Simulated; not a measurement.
Input and output of a zone-centre phonon calculation for CdS (Fm-3m, 2 atoms in the cell).

Method of the run: LDA (PW92), default PAW files made with PBE (plane waves).

```
CdS
1.0
    0.00000     2.76151     2.76151
    2.76151     0.00000     2.76151
    2.76151     2.76151     0.00000
Cd S
1 1
Direct
  0.00000   0.00000   0.00000
  0.50000   0.50000   0.50000
```

Reference input (self-consistent single point, DFT, LDA (PW92), plane waves, default PAW files made with PBE): basis.ecutwfc = 420 eV; kpoints.mp_grid.grid = 8 8 8; hamiltonian.xc = lda; hamiltonian.pseudopotentials = {kind: paw} (the program's default PAW files); scf.occupations.method = fermi_dirac; scf.occupations.width = 0.01 eV. This run's input differs from it in these lines:

Input:
```diff
@@ -12,3 +12,3 @@
 kpoints:
-  mp_grid: { grid: [8, 8, 8] }
+  mp_grid: { grid: [12, 12, 12] }
 hamiltonian:
@@ -18,6 +18,5 @@
   occupations: { method: fermi_dirac, width: 0.01 }
-output:
-  forces: true
-  eigenvalues: true
-  stress: true
+phonons:
+  method: dfpt
+  qmesh: [1, 1, 1]
```

The program printed (abridged):

```
SCF iter   1: F=—  HF=-8988.407614 eV  |F-HF|=—  |Δ(HF+E_count)|=         —  Δρ=8.88e-3  dr2=2.82e-2  ethr=1.77e-3  ⟨swp⟩=5.3  Hψ=13702  notcnv=0
all-band conjugate gradients solve this SCF's bands
preconditioner: auto → none
SCF iter   2: F=—  HF=-8988.398909 eV  |F-HF|=—  |Δ(HF+E_count)|=   8.71e-3  Δρ=2.61e-3  dr2=1.19e-3  ethr=1.09e-4  ⟨swp⟩=2.0  Hψ=6031  notcnv=0
   [... lines left out ...]
SCF iter   7: F=—  HF=-8988.398476 eV  |F-HF|=—  |Δ(HF+E_count)|=  2.24e-10  Δρ=4.53e-7  dr2=2.78e-11  ethr=8.43e-12  ⟨swp⟩=2.2  Hψ=4117  notcnv=0
SCF iter   8: F=-8988.398476 eV  HF=-8988.398476 eV  |F-HF|=0.00e0  |Δ(HF+E_count)|=    0.00e0  Δρ=1.72e-8  dr2=3.36e-14  ethr=1.00e-12  ⟨swp⟩=5.0  Hψ=9800  notcnv=0
the last iteration of the SCF fills more bands at one k-point than at another …
SCF 1 converged in 8 iterations: F = -8988.398476 eV  dr2 = 3.36e-14
DFPT response loops at Γ: preconditioner auto → Kerker (q_TF=auto, 2.518 Å⁻¹) (partly filled bands, converged f_vac=0.004) …
Free energy (F): -8988.398476 eV
Internal energy: -8988.398339 eV  (E = F + TS)
E sigma→0 (E₀):  -8988.398407 eV
Entropy (-TS):   -0.000137 eV (-0.069 meV/atom)
Fermi energy:    8.991841 eV
--- Phonons (Γ-DFPT): 2 representative perturbations + reference, on 163 of 1728 k-points (Σ response iterations 6) ---
   [... lines left out ...]
  largest difference from the sums on the solved wave vectors: F 8.19e-1 eV, S 1.08e-3 and C_V 2.58e-4 eV/K
  zero-point energy: 0.019479 eV/cell   skipped modes (ω ≤ 0): 3   left out of the sums: 7.29e-5 of the cell's modes …
```

The run converged in 8 iterations. The zero-point energy in the log rests on force constants of a single primitive cell, so it is not a converged value.

Summary of the result:
```
Property                                                               Result
--------------------------------------------------------  -------------------
Free energy E − TS (on the zero of these files)                 -8988.3985 eV
Fermi level (on the code's own zero)                                  8.99 eV
Zone-centre frequencies (cm⁻¹; negative means imaginary)  0, 0, 0, 79, 79, 79
```

This is the rock-salt phase, which CdS takes under pressure, not its ambient wurtzite or zinc-blende form. LDA makes the valence and conduction bands overlap slightly here, and no LO–TO splitting is included, so the three optical modes coincide. In a gapped polar crystal the LO mode would lie higher. The cell is also stretched at this level (pressure about −7.4 GPa in the reference run), which softens the optical modes.

The starting cell comes from a database of computed structures (which also holds hypothetical and non-ambient phases and stackings), without a prior relaxation at this level. Its lattice was rescaled by up to half a per cent.
